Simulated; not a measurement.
The reference is Cs in the bcc (W type) structure (space group Im-3m, No. 229; a = 6.011 Å).

Structures relaxed with PBEsol, spin-orbit coupling left out.

Base:

Simulated powder pattern, Cu Kα1, λ = 1.54056 Å (kinematic, ideal powder, no thermal factors, no anomalous dispersion; the 10 strongest lines at most, above 2 %, up to 2θ = 90°):

| 2θ (°) | I/Imax (%) | hkl |
|---|---|---|
| 20.88 | 100 | (110) |
| 29.70 | 21 | (200) |
| 36.59 | 47 | (211) |
| 42.50 | 15 | (220) |
| 47.81 | 22 | (310) |
| 57.31 | 25 | (321) |
| 65.87 | 12 | (411) |
| 69.94 | 6.9 | (420) |
| 81.61 | 14 | (431) |
| 89.16 | 7.7 | (521) |

One thing is altered: La replaces 25.0 % of the Cs, ordered in a cell of 4 atoms (starting symmetry P2/m) and fully relaxed.

Starting cell:

```yaml
crystal:
  lattice:
    - [-2.82423, 2.82423, 2.82423]
    - [5.64846, 5.64846, 0.00000]
    - [-2.82423, 2.82423, -8.47269]
  atoms:
    - { symbol: Cs, position: [0.00000, 0.00000, 0.00000] }
    - { symbol: La, position: [0.50000, 0.00000, 0.50000] }
    - { symbol: Cs, position: [0.25000, 0.50000, 0.75000] }
    - { symbol: Cs, position: [0.75000, 0.50000, 0.25000] }
```

### Question
Predict the new powder pattern.

### Answer

Simulated powder pattern, Cu Kα1, λ = 1.54056 Å (kinematic, ideal powder, no thermal factors, no anomalous dispersion; the 10 strongest lines at most, above 2 %, up to 2θ = 90°):

```
2θ (°)  I/Imax (%)       hkl
------  ----------  --------
23.00          100     (012)
23.94           47     (020)
25.36           81     (110)
26.49           33  (1 0 -2)
32.93           21     (102)
36.00           29  (1 2 -2)
41.12           22     (122)
41.54           21     (032)
42.98           20     (130)
43.32           14  (1 1 -4)
```

The indices refer to each structure's own conventional cell; one index is shown for lines that coincide. The space group is now P2/m (No. 10).

Each cell is one ordered arrangement of few atoms, which overstates ordering effects compared with a random alloy. Stability against distortions was not tested. The final runs are not spin-polarised. Under x(La) = 0.25, 4 atoms, P2/m the cell changed shape so far that it is another structure.
